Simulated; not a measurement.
MgO2H2 (P-3m1, No. 164), treated with PBEsol (PAW).

Numerical settings: plane-wave cutoff 520 eV, 12×12×8 k mesh (along the axes of the cell as run), Fermi–Dirac smearing 0.01 eV, scalar-relativistic PAW data made under PBE.

Shape and atoms are relaxed at each volume.

Pressure at four volumes; x = ln(V/7.875 Å³). One pressure is withheld.

```csv
V (Å³/atom),x,P (GPa)
7.560,-0.0408,?
7.717,-0.0203,1.08
7.875,0.0000,0.00
8.190,0.0392,-1.63
```

Question: Pass a parabola P(x) through the three rows shown, estimate the bulk modulus and its pressure derivative near zero pressure, and predict the withheld pressure.

Answer: Slopes between the rows: (0.00 − (1.08))/(0.0000 − (-0.0203)) = -53.20 and (-1.63 − (0.00))/(0.0392 − (0.0000)) = -41.58 GPa. Their difference over the span 0.0595 is c = 11.62/0.0595 = 195.3 GPa, so P(x) = 1.08 + (-53.20)(x − (-0.0203)) + 195.3 (x − (-0.0203))(x − (0.0000)). At the middle row B = −dP/dx = −[-53.20 + 195.3 × 0.0203] = 49.2 GPa, and B′ = dB/dP = 2c/B = 7.9. At x = -0.0408 the parabola gives 2.33 GPa; the run gives 2.40 GPa. The Birch–Murnaghan fit to the energies at all volumes has B0 = 49.7 GPa and B′ = 8.7.

The program is a first-principles code.
